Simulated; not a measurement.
## What uniaxial strain ε_zz = −1.80 % does to CsPbCl3

The reference is CsPbCl₃ in the cubic perovskite structure (space group Pm-3m, No. 221; a = 5.736 Å). Axes: x, y, z lie along the cube axes.

Now apply this change: uniaxial strain ε_zz = −1.80 %, all other strain components held at zero, atoms relaxed at fixed cell.

Level of theory: PBE/PAW, no spin-orbit coupling. Settings: 6×6×6 k-points, 0.05 eV Fermi–Dirac smearing.

The space group changes from Pm-3m (No. 221) to P4/mmm (No. 123) and the energy grows by 2.0 meV/atom. The band gap decreases by 0.11 eV (2.21 eV → 2.10 eV) and the gap character comes out as direct at A. The hole mass changes from 0.22 mₑ (at R) to 0.19 mₑ along z, 0.22 mₑ across (at R) and the valley order (the lowest conduction-band minima on the path, energy above the VBM, named in the base's zone) becomes R along [111] 2.10 eV; Γ 3.58 eV (base: R along ⟨111⟩ 2.21 eV; Γ 3.67 eV). The stress (xx, yy, zz, yz, xz, xy; compression positive) amounts to (0.15, 0.15, 0.99, 0.00, 0.00, 0.00) GPa.

Final structure:

```yaml
crystal:
  lattice:
    - [5.73561, 0.00000, 0.00000]
    - [0.00000, 5.73561, 0.00000]
    - [0.00000, 0.00000, 5.63237]
  atoms:
    - { symbol: Cs, position: [0.00000, 0.00000, 0.00000] }
    - { symbol: Pb, position: [0.50000, 0.50000, 0.50000] }
    - { symbol: Cl, position: [0.50000, 0.00000, 0.50000] }
    - { symbol: Cl, position: [0.00000, 0.50000, 0.50000] }
    - { symbol: Cl, position: [0.50000, 0.50000, 0.00000] }
```

Spin-orbit coupling, missing from the scalar runs, can matter with Pb. Effective masses come from finite differences of ±0.01 Å⁻¹. Whether these cells are dynamically stable was not tested. Many cubic perovskites are stable only at high temperature; tilts and polar distortions were not tested. This is not the structure that CsPbCl3 has at room temperature and ambient pressure. k-point labels follow each cell's own Brillouin zone.
